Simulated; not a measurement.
By hand: energy change on adding O to slab B from O2 (gas)

We look at the energy change on adding O to slab B from O2 (gas). Reaction: cell B + 1/2 O2 (gas) → cell A. The sign is products less reactants.

A: a slab of Mg (hcp, P6₃/mmc) cut along (0001), 25 atoms, hexagonal cell of 6.39 Å (35.4 Å²), symmetry P3m1 within 0.02 Å, 13.9 Å thick under 16 Å of vacuum, in-plane vectors held at the crystal's; planes from bottom to top: Mg4 × 6 | O, its two faces unlike (dipole correction applied); added, foreign or displaced atoms, above the top plane: O bound to 3 Mg at 1.92 Å; against B it holds O more, on a cell with four atoms a plane. Spin state of A with PBE: run without spin.

B: a slab of Mg (hcp, P6₃/mmc) cut along (0001), 24 atoms, hexagonal cell of 6.39 Å (35.4 Å²), symmetry P-3m1 within 0.02 Å, 13.1 Å thick under 16 Å of vacuum, in-plane vectors held at the crystal's; planes from bottom to top: Mg4 × 6; all atoms within 0.5 Å of the crystal's sites, so no reconstruction; spin state with PBE: run without spin.

The program with PAW potentials; structures come from PBE relaxations, nuclei static, no net charge. The program runs with its default PAW set. Other levels take these structures. The lattices are those relaxed with PBE, so at other levels the solids can be strained, which adds to the spread. Larger cells are relaxed from a start prepared with the learned potential CHGNet till forces fall under 0.03 eV/Å, which some starts already meet. A dispersion term (D3(BJ), or D4 for r2SCAN) was computed beside these levels and is taken off wherever the name lacks it. The PAW files were made for PBE and serve at the other functionals too. Space groups of crystals are read within 0.01 Å. Cell A has symmetry P3m1 within 0.02 Å and got no random move, so less symmetric positions, which may lie lower, weren't tried.

Total energies of the cells in eV, at zero smearing width. They compare only within one column; the weights balance every element.

```csv
cell,atoms,weight,PBE,RPBE
A: Mg(0001) slab with O,25,+1,-46737.76823,-46807.37828
B: Mg(0001) slab,24,−1,-46168.89044,-46236.75432
O2 (gas),2,−1/2,-1129.93688,-1133.88935
```

PBE: (-46737.76823) − (-46168.89044) − 1/2 × (-1129.93688) = -3.909 eV.

RPBE: (-46807.37828) − (-46236.75432) − 1/2 × (-1133.88935) = -3.679 eV.

What follows from the PBE value: Per mole of the reaction as written, -3.909 eV × 96.485 = -377.2 kJ.
